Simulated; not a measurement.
Starting structure for a constructed model of the (111) surface of fcc Rh, a layer of Cr in place of the third plane (bottom of the slab: a bare face, its two planes held).

```yaml
crystal:
  lattice:
    - [2.70822, 0.00000, 0.00000]
    - [-1.35411, 2.34539, 0.00000]
    - [0.00000, 0.00000, 27.50000]
  atoms:
    - { symbol: Rh, position: [0.33333, 0.66667, 0.29963] }
    - { symbol: Rh, position: [0.66667, 0.33333, 0.38004] }
    - { symbol: Rh, position: [0.00000, 0.00000, 0.46045] }
    - { symbol: Cr, position: [0.33333, 0.66667, 0.54020] }
    - { symbol: Rh, position: [0.66667, 0.33333, 0.61996] }
    - { symbol: Rh, position: [0.00000, 0.00000, 0.70037] }
```

Level of theory: PBE (plane waves to 420 eV, PAW).

Set-up: 6 atoms, 11.0 Å thick at the start with caps and adatoms (thin: gaps and levels are the slab's own); mesh 16x16x1; 0.1 eV smearing; dipole correction on; 2 atoms held, the rest relaxed; held to the start's symmetry, so lower structures may exist; spin-polarised, no spin-orbit, no U. Cr started at 3 μB but the run ended non-magnetic; the 1x1 cell can't hold antiferromagnetic order within the Cr layer, so a lower magnetic state isn't ruled out. Held atoms (counted from 1): 1, 2.

Problem. Which atoms move most when this structure relaxes, how far, and what energy is gained?

Solution. the energy falls by 0.15 eV. In PBE it lies 0.41 eV a 1x1 cell over the lowest computed structure of the same composition (a layer of Cr in place of the second plane). Moves over a fifth of the largest (Å, atoms counted from 1):

```tsv
atom	Δx	Δy	Δz
Rh5	0.00	0.00	-0.22
Rh6	0.00	0.00	-0.17
Rh3	0.00	0.00	0.07
Cr4	0.00	0.00	-0.06
```

Path of the relaxation:

```tsv
step	E − E_final (eV)	largest force component (eV/Å)
1	0.154	1.064
2	0.003	0.198
3	0.001	0.067
4	0.000	0.013
```
